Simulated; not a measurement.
Base system: a 12-atom supercell of C49 TiSi₂ (space group Cmcm, No. 63; conventional cell a = 3.546 Å, b = 13.563 Å, c = 3.580 Å) at its relaxed geometry.

(Cell as relaxed with PBE.)

Levels (PAW): PBE (420 eV, no spin-orbit coupling); r2SCAN (500 eV, no spin-orbit coupling).

Each level relaxes its own structure.

Now apply this change: a neutral Ti interstitial (started 1.72 Å from the nearest host atom), atoms relaxed at fixed cell, starting from a slightly rattled geometry.

| quantity | PBE | r2SCAN |
|---|---|---|
| final site of the added atom | 5 Si at 2.20–2.23 Å and 5 Ti at 2.74–2.80 Å | 5 Si at 2.19–2.22 Å and 5 Ti at 2.73–2.79 Å |
| largest displacement of a host atom from its site in the perfect cell | 0.52 Å | 0.50 Å |
| pressure | 25.7 GPa | 27.1 GPa |

They agree on the final site of the added atom, with neighbour distances within about 0.01 Å; PBE's pressure lies 1.4 GPa below r2SCAN's. Neither level is exact; r2SCAN is the comparison here, not a measurement.

The cell is small, so the values are those of an ordered compound at a high defect concentration; dilute-limit values will differ. All final runs are without spin polarisation.
